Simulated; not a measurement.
A 49-atom cell of C interstitial in hcp Os, charge 0, off equilibrium (a step of a relaxation). These are PBE, PAW (plane waves to 420 eV) values and carry that method's errors. 4×4×4 shifted k-points, no spin polarisation. The relaxation began from host sites. No random moves were made, so the site's symmetry is held. Other starts of this defect can end lower.

```
49
Lattice="8.263 0.000 0.000 0.000 9.541 0.000 0.000 0.000 8.693" Properties=species:S:1:pos:R:3 pbc="T T T"
Os    -0.062     1.636     1.117
Os    -0.008     3.189     3.265
Os     1.358     0.803     3.298
Os     1.373     3.977     1.091
Os    -0.022     1.611     5.394
Os    -0.004     3.182     7.598
Os     1.282     0.848     7.563
Os     1.368     3.985     5.426
Os    -0.004     6.359     1.095
Os    -0.022     7.930     3.299
Os     1.368     5.556     3.266
Os     1.282     8.693     1.130
Os    -0.008     6.352     5.428
Os    -0.062     7.905     7.576
Os     1.373     5.564     7.602
Os     1.358     8.738     5.395
Os     2.754     1.699     1.129
Os     2.754     3.209     3.299
Os     4.151     0.803     3.298
Os     4.136     3.977     1.091
Os     2.754     1.619     5.396
Os     2.754     3.260     7.577
Os     4.227     0.848     7.563
Os     4.141     3.985     5.426
Os     2.754     6.282     1.116
Os     2.754     7.922     3.297
Os     4.141     5.556     3.266
Os     4.227     8.693     1.130
Os     2.754     6.332     5.394
Os     2.754     7.842     7.564
Os     4.136     5.564     7.602
Os     4.151     8.738     5.395
Os     5.571     1.636     1.117
Os     5.516     3.189     3.265
Os     6.886     0.790     3.269
Os     6.886     3.990     1.091
Os     5.530     1.611     5.394
Os     5.513     3.182     7.598
Os     6.886     0.796     7.599
Os     6.886     3.982     5.430
Os     5.513     6.359     1.095
Os     5.530     7.930     3.299
Os     6.886     5.559     3.263
Os     6.886     8.745     1.094
Os     5.516     6.352     5.428
Os     5.571     7.905     7.576
Os     6.886     5.551     7.602
Os     6.886     8.751     5.424
C      2.754     0.000     0.000
```

Q: Which atoms (counted from 1) feel the largest forces, and how much energy is released by the end of this relaxation?

A: 
```
atom     Fx     Fy     Fz  size (eV/Å)
----  -----  -----  -----  -----------
Os1    0.90  -0.62  -0.29         1.13
Os14   0.90   0.62   0.29         1.13
Os46  -0.90   0.62   0.29         1.13
Os33  -0.90  -0.62  -0.29         1.13
Os25   0.00   1.03  -0.24         1.05
Os22   0.00  -1.03   0.24         1.05
```
Relaxation lowers the energy by 0.27 eV.
